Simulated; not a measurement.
System: L1₂ (Cu3Au-type) Pt3Co. Method: PBE-D3(BJ) (plane waves, PAW).

Run with plane-wave cutoff 520 eV, 14×14×14 k mesh, Fermi–Dirac smearing 0.05 eV, spin-polarised with parallel moments, scalar-relativistic PAW data made under PBE.

Results at a series of volumes:

```
V (Å³/atom)  E − E_lowest (meV/atom)  P (GPa)
-----------  -----------------------  -------
13.341                         45.84    18.42
13.624                         19.48    11.49
13.908                          4.65     5.38
14.192                          0.00    -0.02
14.476                          4.33    -4.77
14.760                         16.57    -8.95
15.044                         35.76   -12.64
```

Problem. What bulk modulus B0 and pressure derivative B′ does a third-order Birch–Murnaghan fit give?

Solution. V0 = 14.191 Å³/atom, B0 = 253 GPa, B′ = 5.3 (fit to the energies at full precision).

Spin–orbit coupling is not included.

The program is an electronic-structure code.
